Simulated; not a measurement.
## BaZrO3: strain along the normal

BaZrO3 (cubic perovskite, Pm-3m, 15.107 Å³/atom at rest) under an equal strain ε in the (001) plane with the normal axis free, as in a coherent film. PBE in a plane-wave DFT program (PAW, default set), 420 eV, 8×8×8 Γ-centred mesh, Fermi-Dirac smearing 0.05 eV; ions are relaxed within the symmetry of each cell.

Here s stands for strain and y for normal strain.

```
strain (%)  normal strain (%)
----------  -----------------
-1.20                    0.68
-0.60                    0.33
0.00                     0.00
0.60                    -0.32
1.20                    -0.62
3.00                        ?
```

**Question.** Fit y against s with a straight line, and predict the withheld value at s = 3.00.

**Answer.** Means: s 0, y 0.014. About the means, the sum of products is -1.9500 and the sum of squares of s is 3.6000; the slope is their ratio. Least squares gives y = 0.014 - 0.5417·s. Residuals (row less fit): 0.016, -0.009, -0.014, -0.009, 0.016; standard error 0.017 (degrees of freedom: 3). The slope, -0.54 ± 0.01, is the elastic response of the normal axis, −2C12/C11 for this plane. At the withheld row, y = 0.014 - 0.5417 × 3.0 = -1.611%. The calculation gives -1.47%, 0.141% above the prediction (6.6 % of the range of y, the withheld value included). The row lies outside the fitted rows, so this is an extrapolation. From the scatter of the fitted rows alone, a prediction at this place has a standard error of 0.033%, so the miss is 4.3 times that.

One order more, fitted to all 11 runs of the series, follows each within 0.01, so the miss is the next term of a smooth law. The primitive cell can neither tilt nor turn polar against its symmetry, as such crystals can under strain. Rows are the converged runs of the series near zero and its far end; series whose fitted rows scatter by over a few per cent of the range, as at a crossing or softening among them, aren't shown in this form. Most that stay on the fit to the last digits aren't either.
